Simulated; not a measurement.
A user runs the unnamed code on AgBr (Fm-3m, 2 atoms in the cell) and asks whether the run is sound. The aim is a self-consistent single point with DFT, PBE, plane waves, PAW files.

Cell that was meant: a = 4.1413 Å, b = 4.1413 Å, c = 4.1413 Å, α = 60.00°, β = 60.00°, γ = 60.00°.

Part of the input:

```yaml
# AgBr
crystal:
  lattice:
    - [0.000000, 5.533727, 5.533727]
    - [5.533727, 0.000000, 5.533727]
    - [5.533727, 5.533727, 0.000000]
  atoms:
    - { symbol: Ag, position: [0.000000, 0.000000, 0.000000] }
    - { symbol: Br, position: [0.500000, 0.500000, 0.500000] }
```

The program printed (abridged):

```
WARN basis.ecutwfc = 420 eV, the default
WARN dft: RAYON_NUM_THREADS=1 ignored (pool sized by the plan → 1); use --threads N
   [... lines left out ...]
Space group: Fm-3m (ITA 225), of the structure as read, at distance tolerance 7.0e-5 Å
k-points: 47 of 1000
Initial density: superposition of atomic densities (chi_scale 0.1, normalization cell), built separately for each of the 2 bonded fragments …
Initial wavefunctions: pseudopotential atomic-orbital guess
Eigensolver: davidson
Functional: x = pbe(κ = 0.804, μ = 0.2195149727645171), c = pbe(β = 0.06672455060314922)
SCF iter   1: F=—  HF=-10372.888835 eV  |F-HF|=—  |Δ(HF+E_count)|=         —  Δρ=1.66e-2  dr2=5.04e0  ethr=3.10e-3  ⟨swp⟩=5.0  Hψ=3378  notcnv=0  defer=87
all-band conjugate gradients solve this SCF's bands
preconditioner: auto → Resta (q_TF=auto, 1.778 Å⁻¹)
SCF iter   2: F=—  HF=-10370.717471 eV  |F-HF|=—  |Δ(HF+E_count)|=    2.17e0  Δρ=7.43e-3  dr2=2.21e-1  ethr=3.10e-3  ⟨swp⟩=3.0  Hψ=1976  notcnv=0
   [... lines left out ...]
SCF iter  14: F=—  HF=-10370.689340 eV  |F-HF|=—  |Δ(HF+E_count)|=   2.60e-5  Δρ=4.52e-6  dr2=3.50e-7  ethr=7.93e-9  ⟨swp⟩=2.4  Hψ=1126  notcnv=0
SCF iter  15: F=—  HF=-10370.689340 eV  |F-HF|=—  |Δ(HF+E_count)|=   3.40e-9  Δρ=2.72e-6  dr2=1.35e-7  ethr=3.85e-10  ⟨swp⟩=5.7  Hψ=3475  notcnv=0
SCF iter  16: F=-10370.689340 eV  HF=-10370.689340 eV  |F-HF|=2.47e-9  |Δ(HF+E_count)|=   4.98e-9  Δρ=5.63e-7  dr2=2.73e-9  ethr=3.85e-10  ⟨swp⟩=3.0  Hψ=2075  notcnv=0
SCF 1 converged in 16 iterations: F = -10370.689340 eV  dr2 = 2.73e-9
Free energy (F): -10370.689340 eV
Internal energy: -10370.689340 eV  (E = F + TS)
E sigma→0 (E₀):  -10370.689340 eV
Fermi energy:    -3.876614 eV
--- Forces (eV/Å), atoms counted from 1 ---
  atom   1  Ag    -0.00000000     0.00000000    -0.00000000
  atom   2  Br     0.00000000    -0.00000000     0.00000000
--- Stress (GPa, compression-positive) ---
       -0.469441       0.000000      -0.000000
       -0.000000      -0.469441      -0.000000
        0.000000       0.000000      -0.469441
  P = ⅓ Tr σ = -0.4694 GPa (-4.694 kbar)
  The stress holds the Pulay correction. Without it, at fixed plane waves, as pw.x and ABINIT print it: P = -0.4758 GPa
```

Task: Can these results be used? Check the input.

Result: The run is not sound. The fault is this: lattice typed in bohr, read as angstrom. 1 bohr is 0.529 Å, so a mix-up scales every length by 1.89 or 0.529 and the volume by 6.75 or 0.148. To fix it, give the lengths in the unit that the key or card expects. The run converged in 16 iterations without an error; against the sound input the pressure goes from -0.31 to -0.47 GPa and the gap on the mesh goes from 0.692 to 0.106 eV. The full log also holds (shortened here): “WARN: iter 4: σ=0 fill of 13 bands saw a band overlap (occupied -3.2824 eV > unoccupied -3.2957 eV) — on an unconverged iterate often a transient of an (band_overlap_at_count)”.

The sound input it was made from differs as follows (other fixes are possible):
```diff
-    - [0.000000, 5.533727, 5.533727]
-    - [5.533727, 0.000000, 5.533727]
-    - [5.533727, 5.533727, 0.000000]
+    - [0.000000, 2.928322, 2.928322]
+    - [2.928322, 0.000000, 2.928322]
+    - [2.928322, 2.928322, 0.000000]
```

With that input, and another set of PAW files than in the run above, the run converged in 6 iterations: free energy E − TS (on the zero of its own files) -10374.366 eV; top of the valence band (on the code's own zero) 7.22 eV; gap on the k-point mesh 0.69 eV; pressure -0.31 GPa (DFT, PBE, plane waves, PAW files).

On the sound input: the starting cell comes from a database of computed structures (which also holds hypothetical and non-ambient phases and stackings), without a prior relaxation at this level. Its lattice was rescaled by a random factor within 2.5 % of one. The unnamed code's pressure includes its estimate of the finite-basis (Pulay) stress.

Keys are those of the unnamed code.
